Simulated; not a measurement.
Input and output of a self-consistent single point for BaNiF₆ (R-3m, 8 atoms in the cell) (unnamed code)

Method: LDA (PW92), PAW files made with PBE (plane waves; the unnamed code).

Input:

Unnamed-code input:
```yaml
# BaNiF6
crystal:
  lattice:
    - [3.584043, 2.069248, 2.278398]
    - [-3.584043, 2.069248, 2.278398]
    - [0.000000, -4.138497, 2.278398]
  atoms:
    - { symbol: Ba, position: [0.500000, 0.500000, 0.500000] }
    - { symbol: Ni, position: [0.000000, 0.000000, 0.000000] }
    - { symbol: F, position: [0.734835, 0.734835, 0.073650] }
    - { symbol: F, position: [0.265165, 0.265165, 0.926350] }
    - { symbol: F, position: [0.073650, 0.734835, 0.734835] }
    - { symbol: F, position: [0.926350, 0.265165, 0.265165] }
    - { symbol: F, position: [0.734835, 0.073650, 0.734835] }
    - { symbol: F, position: [0.265165, 0.926350, 0.265165] }
basis:
  ecutwfc: 420.0
kpoints:
  mp_grid: { grid: [4, 4, 4] }
hamiltonian:
  xc: lda
  pseudopotentials: { paw: { folder: ./paw }, kind: paw }
scf:
  occupations: { method: fermi_dirac, width: 0.05 }
output:
  forces: true
  eigenvalues: true
  stress: true
```

Output (repeated stretches shortened):

```
Pseudopotentials: kind: paw
Pseudopotential: Ba, paw, valence charge 10
Pseudopotential: Ni, paw, valence charge 18
Pseudopotential: F, paw, valence charge 7
Crystal: 8 atoms, lattice volume = 101.383 Å³
Basis set: ecut = 420 eV, 1993 PW (Γ)
Bands: 43, of which v1, the nominal top of the filled ones, is band 35 counted from 1 (34 counted from 0)
Symmetry: 12 space group operations
Space group: R-3m (ITA 166), of the structure as read, at distance tolerance 4.7e-5 Å
k-points: 13 of 64
PAW frozen core: Ba, regenerated for the run's functional, and the local potential with it
PAW frozen core: Ni, regenerated for the run's functional, and the local potential with it
PAW frozen core: F, regenerated for the run's functional, and the local potential with it
Initial density: superposition of atomic densities (chi_scale 0.1, normalization cell, long waves kept (reshape's long-wave potential 0.00 eV rms))
Initial wavefunctions: pseudopotential atomic-orbital guess
Eigensolver: davidson
Functional: x = slater, c = lda
SCF iter   1: F=—  HF=-16334.694661 eV  |F-HF|=—  |Δ(HF+E_count)|=         —  Δρ=3.55e-1  dr2=9.89e1  ethr=3.10e-3  ⟨swp⟩=9.5  Hψ=2849  notcnv=0  defer=2
all-band conjugate gradients solve this SCF's bands
preconditioner: auto → Kerker (q_TF=auto, 2.565 Å⁻¹)
SCF iter   2: F=—  HF=-16322.689668 eV  |F-HF|=—  |Δ(HF+E_count)|=    1.20e1  Δρ=1.71e-1  dr2=1.34e1  ethr=3.10e-3  ⟨swp⟩=4.0  Hψ=1829  notcnv=0  defer=18
preconditioner: auto → Resta (q_TF=auto, 2.565 Å⁻¹)
SCF iter   3: F=—  HF=-16319.310625 eV  |F-HF|=—  |Δ(HF+E_count)|=    3.38e0  Δρ=5.14e-2  dr2=1.68e0  ethr=3.10e-3  ⟨swp⟩=4.0  Hψ=1363  notcnv=0  defer=15
SCF iter   4: F=—  HF=-16318.846255 eV  |F-HF|=—  |Δ(HF+E_count)|=   4.64e-1  Δρ=1.51e-2  dr2=2.50e-1  ethr=2.41e-3  ⟨swp⟩=3.2  Hψ=1267  notcnv=0  defer=14
SCF iter   5: F=—  HF=-16318.777193 eV  |F-HF|=—  |Δ(HF+E_count)|=   6.91e-2  Δρ=6.69e-3  dr2=5.21e-2  ethr=3.57e-4  ⟨swp⟩=3.5  Hψ=1021  notcnv=0  defer=14
SCF iter   6: F=—  HF=-16318.759302 eV  |F-HF|=—  |Δ(HF+E_count)|=   1.79e-2  Δρ=2.01e-3  dr2=5.03e-3  ethr=7.44e-5  ⟨swp⟩=3.2  Hψ=997  notcnv=0  defer=14
SCF iter   7: F=—  HF=-16318.758381 eV  |F-HF|=—  |Δ(HF+E_count)|=   9.21e-4  Δρ=1.20e-3  dr2=4.61e-4  ethr=7.19e-6  ⟨swp⟩=2.2  Hψ=797  notcnv=0  defer=14
SCF iter   8: F=—  HF=-16318.758215 eV  |F-HF|=—  |Δ(HF+E_count)|=   1.66e-4  Δρ=3.12e-4  dr2=4.08e-5  ethr=6.59e-7  ⟨swp⟩=2.4  Hψ=886  notcnv=0  defer=14
SCF iter   9: F=—  HF=-16318.758160 eV  |F-HF|=—  |Δ(HF+E_count)|=   5.56e-5  Δρ=6.90e-5  dr2=2.00e-6  ethr=5.82e-8  ⟨swp⟩=2.8  Hψ=1062  notcnv=0  defer=14
SCF iter  10: F=—  HF=-16318.758160 eV  |F-HF|=—  |Δ(HF+E_count)|=   1.24e-8  Δρ=2.31e-5  dr2=1.41e-7  ethr=2.86e-9  ⟨swp⟩=1.8  Hψ=599  notcnv=0  defer=14
SCF iter  11: F=-16318.758160 eV  HF=-16318.758160 eV  |F-HF|=1.45e-8  |Δ(HF+E_count)|=   6.18e-8  Δρ=6.50e-6  dr2=1.91e-8  ethr=1.43e-10  ⟨swp⟩=14.0  Hψ=2740  notcnv=0
SCF 1 converged in 11 iterations: F = -16318.758160 eV  dr2 = 1.91e-8
SCF converged after 11 iterations
Free energy (F): -16318.758160 eV
Harris-Foulkes:  -16318.758160 eV  (|F-HF|=1.45e-8)
Internal energy: -16318.758160 eV  (E = F + TS)
E sigma→0 (E₀):  -16318.758160 eV
Entropy (-TS):   -0.000000 eV (-0.000 meV/atom)
Fermi energy:    5.051216 eV
--- Per-component energies (eV) ---
  E_band       = -753.348619
  E_kinetic    = 1669.923107
  E_local      = -9105.210154  (includes V_loc(G=0)·N_el)
  E_nonlocal   = 514.622797
  E_hartree    = 4039.992317
  E_xc         = -760.091024
  E_vxc        = -858.640756  (∫ρ·V_xc dr)
  E_paw        = -7751.448279  (= ΣΔE_a)
  E_vpaw       = -1054.041806  (= ΣTr[D̂ρ^β])
  E_aug_tail   = 0.005151  (compensation charges beyond the density's cutoff)
  E_ewald      = -4927.948227
  E_core_change = 1.396151  (= ΣΔE_core)
  E_smearing   = -0.000000  (= −TS)
  E_closure    = 0.000000  (closes the sum)
  Σ components = -16318.758160   (vs F -16318.758160, Δ=0.00e0)
--- Forces (eV/Å), atoms counted from 1 ---
  atom   1  Ba     0.00000000     0.00000000     0.00000000
  atom   2  Ni    -0.00000000     0.00000000     0.00000000
  atom   3  F      0.00000000    -0.33034491    -0.24329365
  atom   4  F     -0.00000000     0.33034491     0.24329365
  atom   5  F      0.28608710     0.16517248    -0.24329362
  atom   6  F     -0.28608710    -0.16517248     0.24329362
  atom   7  F     -0.28608710     0.16517248    -0.24329362
  atom   8  F      0.28608710    -0.16517248     0.24329362
  max |Σ_I F_I| component: 5.55e-17 eV/Å
--- Stress (GPa, compression-positive) ---
        0.776548       0.000000       0.000000
        0.000000       0.776548      -0.000000
        0.000000      -0.000000       0.875582
  P = ⅓ Tr σ = 0.8096 GPa (8.096 kbar)
  The stress holds the Pulay correction. Without it, at fixed plane waves, as pw.x and ABINIT print it: P = 0.1349 GPa
--- Band table (eV; the first three rows and the last of 13) ---
  k-point 0: bands = ["-99.3048", "-60.1424", "-60.0428", "-60.0428", "-19.3661", "-17.1841", "-16.4370", "-16.3606", "-16.3606", "-16.3355", "-16.3355", "-4.4820", "-4.4820", "-4.3155", "-1.3851", "-1.3169", "-1.3169", "-0.2778", "-0.2778", [...]
  k-point 1: bands = ["-99.3048", "-60.1424", "-60.0428", "-60.0428", "-19.3077", "-17.2760", "-16.4493", "-16.3853", "-16.3568", "-16.3388", "-16.2926", "-4.5667", "-4.4946", "-4.3720", "-1.1542", "-1.1341", "-1.0091", "-0.2885", "-0.1109", [...]
  k-point 2: bands = ["-99.3048", "-60.1424", "-60.0428", "-60.0428", "-19.2439", "-17.3762", "-16.4495", "-16.3754", "-16.3494", "-16.3456", "-16.2933", "-4.6756", "-4.5073", "-4.3898", "-0.9760", "-0.8701", "-0.4513", "-0.2694", "0.0819", [...]
  k-point 12: bands = ["-99.3048", "-60.1424", "-60.0428", "-60.0428", "-19.1145", "-17.1990", "-16.5586", "-16.5179", "-16.5179", "-16.3207", "-16.3207", "-4.7244", "-4.4723", "-4.4723", "-0.8921", "-0.8921", "-0.8746", "0.1320", "0.2131", [...]
```

The run converged in 11 iterations.

The starting cell comes from a database of computed structures (which also holds hypothetical and non-ambient phases and stackings), without a prior relaxation at this level. Its lattice was rescaled by a random factor within 2.5 % of one. The unnamed code's pressure includes its estimate of the finite-basis (Pulay) stress. Without the estimate this run gives 0.13 GPa.
